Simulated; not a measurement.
The parent structure is SrTe in the rock salt structure (space group Fm-3m, No. 225; a = 6.6067 Å). Axes: x, y, z lie along the cube axes.

Levels (PAW): PBEsol (420 eV, no spin-orbit coupling); HSE06 (420 eV, no spin-orbit coupling).

Its gap is 1.57 eV with PBEsol and 2.37 eV with HSE06.

One thing is altered: uniaxial stress, 3 GPa compression along z; all other stress components relax to zero.

With PBEsol the gap becomes 1.46 eV.

### Question
If the HSE06 correction stayed the same, what would the HSE06 gap be, and what does the HSE06 run give?

### Answer
A rigid correction of +0.80 eV gives 2.26 eV. The HSE06 run gives 2.26 eV, so the two effects roughly add.

Single points use the geometry relaxed with PBEsol. HSE06 was sampled on its mesh, a few special points and the semilocal edge points, so its gap is an upper bound. With Te present, leaving out spin-orbit coupling can change the band edges. Load acts through the strain it causes; cell and atoms are relaxed under it. Beyond what the load breaks, stability against distortions was not tested.
